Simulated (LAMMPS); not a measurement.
MD of Mo (bcc) at zero pressure, 250 atoms, as a liquid; each row is its own run.

Method: MD with a machine-learned potential, pair style snap, file Mo_Zuo_JPCA2020.snap; code LAMMPS.

```csv
T (K),D(Mo) (cm²/s)
2610,2.20e-5
3190,5.53e-5
3620,7.31e-5
4050,9.37e-5
```

Task: Fit an Arrhenius law, ln y = a + b / x, to these rows (x is the first column, y the second) and predict the run at x = 2900.

Result: Least squares gives a = -6.5795 and b = -10660. The slope times kB gives an activation energy of 0.92 eV. At x = 2900 the fit predicts 3.51e-5 cm²/s. The run itself gave (3.5 ± 0.4) × 10^-5 cm²/s, so the fit is 0.61 % high, within the run's error.

Caution (1 of the 5 runs): this liquid lies under the measured melting point of 2896 K, so it is undercooled or the potential melts low.
